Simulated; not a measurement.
## What Te → Sb does to MoTe2

Base system: MoTe$_{2}$ in the 2H-MoS2 type structure (space group P6_3/mmc, No. 194; a = 3.4340 Å, c = 13.3303 Å; layered, stacked along the Cartesian z axis).

One thing is altered: full substitution Te → Sb; the structure is relaxed again.

The values are results of PBEsol-D3(BJ), PAW, 420 eV (no spin-orbit coupling), not measurements. Settings: 17×17×4 k-points, 0.05 eV Fermi–Dirac smearing, for the changed cell.

The volume per atom falls by 1.83 Å³ to 20.86 Å³ and the c/a ratio grows by 0.588 to 4.470. The space group is still P6_3/mmc (No. 194) and the shortest interatomic distance grows by 0.069 Å (2.688 Å → 2.757 Å). The band gap changes from 0.33 eV to zero.

With Te present, leaving out spin-orbit coupling can change the band edges. Stability against distortions was not tested. As relaxed here, MoSb2 is a hypothetical phase, not in the database extracts checked. All final runs are without spin polarisation. MoSb2 has a high density of states at the Fermi level and may be magnetic at this level. The program warned that a D3 coordination switch lies within reach, so dispersion energies are less smooth here.
